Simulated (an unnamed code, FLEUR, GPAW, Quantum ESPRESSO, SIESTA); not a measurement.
## As (R-3m, 2 atoms in the cell) computed with different codes at matched settings

Self-consistent single point.

```
CELL_PARAMETERS angstrom
      1.85038     1.06831     3.65099
     -1.85038     1.06831     3.65099
      0.00000    -2.13663     3.65099
ATOMIC_POSITIONS crystal
  As 0.22443 0.22443 0.22443
  As 0.77557 0.77557 0.77557
```

Shared settings, as the unnamed code writes them: kpoints.mp_grid.grid = 4 4 4; scf.occupations.method = fermi_dirac; scf.occupations.width = 0.0073 Ry. Potentials and cutoffs stand in the table.

```json
[
 {"code": "FLEUR", "model": "PBE, all-electron FLAPW (FLEUR), scalar-relativistic valence", "pressure (GPa)": "–", "largest force (eV/Å)": "0.403", "cutoff": "Kmax 3.6 1/bohr"},
 {"code": "GPAW", "model": "PBE, GPAW PAW datasets PBE (gpaw-data 1.0.1)", "pressure (GPa)": "5.42", "largest force (eV/Å)": "0.353", "cutoff": "600 eV"},
 {"code": "unnamed code", "model": "PBE, default PAW files", "pressure (GPa)": "5.14", "largest force (eV/Å)": "0.297", "cutoff": "default"},
 {"code": "Quantum ESPRESSO", "model": "PBE, SSSP 1.1.2 efficiency (PBE) pseudopotentials", "pressure (GPa)": "5.33", "largest force (eV/Å)": "0.341", "cutoff": "35 Ry"},
 {"code": "SIESTA", "model": "GGA PBE, numerical atomic orbitals DZP, PseudoDojo PBE standard norm-conserving potentials (rewritten from UPF to PSML)", "pressure (GPa)": "9.88", "largest force (eV/Å)": "1.281", "cutoff": "grid 400 Ry"}
]
```

A dash marks a value that a program does not give, or that is left out as unsure.

The spread over the programs that give each value: pressure within 4.74 GPa; largest force within 0.984 eV/Å.

SIESTA uses small atom-centred bases, whose incompleteness enters pressures, forces and empty levels differently from a plane-wave cutoff. FLEUR treats all electrons, but the usual bases taken here (sphere radii, linearisation, local orbitals, empty states) were not tested for convergence, so the values are no reference for the others. The unnamed code's pressure is given at a fixed set of plane waves, as the other plane-wave codes print theirs. In the pressure, SIESTA (by 4.55) lies more than 1 GPa from the median of the plane-wave programs. In the force vectors, SIESTA (by 0.940) lies more than 0.08 eV/Å from the median of the plane-wave programs.

On the base mesh (9 9 9) the same programs gave: the unnamed code pressure 5.18 GPa; Quantum ESPRESSO pressure 5.35 GPa; GPAW pressure 5.46 GPa; SIESTA pressure 9.94 GPa. The largest force, unlike the pressure, is far from converged on the 4 4 4 mesh: on 9 9 9 it is 0.574 eV/Å in the unnamed code, 0.679 eV/Å in FLEUR and 1.581 eV/Å in SIESTA. The forces in the table thus compare the codes on one coarse mesh and are not converged values for this structure.

The starting cell comes from a database of computed structures (which also holds hypothetical and non-ambient phases and stackings), without a prior relaxation at this level. Its lattice was rescaled by a random factor within 2.5 % of one.

Left out of this page: CP2K (on another mesh); Elk (not drawn, or without a comparable value).

Keys are those of the unnamed code.
